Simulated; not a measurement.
Data:

```
PbS
1.0
    0.00000     0.00000    -4.23789
   -2.13196     3.01504    -2.11894
    2.13196     3.01504    -2.11894
Pb S
1 1
Direct
  0.00000   0.00000   0.00000
  0.50000   0.50000   0.50000
```

No spin polarisation.

All numbers come from DFT with PBE, PAW potentials and a 420 eV plane-wave cutoff, no SOC. Γ-centred 10×10×10 mesh, Fermi–Dirac width 0.05 eV.

Task: Estimate the smallest direct gap.

Result: 0.50 eV.

Task: Estimate the band gap.

Result: 0.48 eV.

Task: Estimate the space group.

Result: Immm (No. 71).

A biaxial case was relaxed in a doubled cell and then solved in the primitive one. With Pb present, leaving out spin-orbit coupling can change the band edges. The cells carry an imposed strain or load. Stability against distortions was not tested. The cell was made from PbS in the rock salt structure (space group Fm-3m, No. 225) by this change: biaxial strain +0.35 %, plane normal [110], relaxed out of plane.
